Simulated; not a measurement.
An input (plane-wave PAW DFT at the r2SCAN level (500 eV), without spin-orbit coupling):

Input:
```yaml
crystal:
  lattice:
    - [0, 2.9357800882, 2.9357800882]
    - [2.9357800882, 0, 2.9357800882]
    - [2.9357800882, 2.9357800882, 0]
  atoms:
    - { symbol: Br, position: [0, 0, 0] }
    - { symbol: Ag, position: [0.5, 0.5, 0.5] }
basis: { ecutwfc: 500, ecutrho_ratio: 4, xc_grid: 4, fft_grid_basis: typed }
kpoints: { mp_grid: { grid: [10, 10, 10] } }
hamiltonian:
  xc: r2scan
  dispersion: none
  pseudopotentials: { kind: paw }
scf: { occupations: { method: fermi_dirac, width: 0.05 }, convergence: { dr2_threshold: 0.0000000002 } }
relax: { f_tol: 0.005, max_steps: 50 }
output: { forces: true, stress: true }
checkpoint: { write: state.ck, write_every: 1000 }
```

Problem. Which symmetry and how many k-points will the program report, and about how many plane waves at Γ?

Solution. Space group Fm-3m (ITA 225) with 48 operations, k-points 47 of 1000, and 1243 plane waves at Γ.

Problem. And the final pressure?

Solution. -1.81 GPa (compression positive).

The cells carry an imposed strain or load. Stability against distortions was not tested. The cell was made from AgBr in the rock salt structure (space group Fm-3m, No. 225) by this change: isotropic strain +1.50 %.
